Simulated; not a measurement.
Functionals compared on O on the 1x1 (111) surface of fluorite (cut with top plane F), one in a 2x2 cell, started at the site 'top Ca', in the program (plane waves, PAW). The structure was relaxed with PBE; the other rows are single points on it, each with its references at the same level. Cutoff 420 eV (500 eV for r2SCAN). The points keep PBE's geometry, so the relaxation of a polaron and the settling of charge on one site are left out. All four functionals used the same 3x3x1 mesh. The gaps are those of the slab with O on it, not of clean fluorite.

Model: 37-atom slab, 8.0 Å thick at the start under the adsorbate (thin: gaps and levels are the slab's own), 3x3x1 mesh, Fermi-Dirac 0.01 eV, dipole correction, 16 atoms held, the rest relaxed; start symmetry kept, larger cells not searched; spin-polarised, ending with about 2.0 μB a cell; orders that need a larger cell were not tried, no spin-orbit, no U, no dispersion correction. These notes are the PBE run's. r2SCAN: The program's check for a lower electronic state was not made. HSE06: The program's check for a lower electronic state was not made. Adsorption energies are against ½ O2(g). A negative adsorption energy means that the adsorbate is more stable on the surface than in its reference.

| functional | adsorption energy (eV) | gap of the slab on its k-mesh (eV) | highest filled level below the top vacuum level (eV) | magnetic moment of the cell (μB) |
|---|---|---|---|---|
| PBE | 2.84 | 1.20 | 7.92 | 2.00 |
| RPBE | 2.75 | 1.33 | 7.85 | 2.00 |
| r2SCAN | 2.55 | 2.33 | 8.35 | 2.00 |
| HSE06 | (withheld) | (withheld) | (withheld) | 2.00 |

Problem. What belongs in the gaps?

Solution. 
- HSE06, adsorption energy (eV): 2.55
- HSE06, gap of the slab on its k-mesh (eV): 4.13
- HSE06, highest filled level below the top vacuum level (eV): 9.39

The program is a first-principles code.
